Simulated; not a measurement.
Base system: Ir in the fcc (Cu type) structure (space group Fm-3m, No. 225; a = 3.8311 Å; relaxed with 0.1 eV smearing). Axes: x, y, z lie along the cube axes.

Calculations: PBEsol, no SOC.

Strains are applied to the cell and any free atomic positions relax.

One change was made to it. Results:

```json
[
 {"quantity": "shortest interatomic distance", "base": "270.9 pm", "after": "265.5 pm"},
 {"quantity": "energy relative to the base (free energy F)", "base": "0 meV/atom", "after": "+20 meV/atom"}
]
```

Question: Which change produced these results?
A) tensor shear ε_xy = +0.29 %
B) tensor shear ε_xy = +0.86 %
C) tensor shear ε_xy = +2.00 %

Answer: C, tensor shear ε_xy = +2.00 %. For comparison, the energy relative to the base in the other runs: tensor shear ε_xy = +0.29 % gives +0.4 meV/atom; tensor shear ε_xy = +0.86 % gives +3.7 meV/atom.

No phonon test of stability was made. The final runs are not spin-polarised.
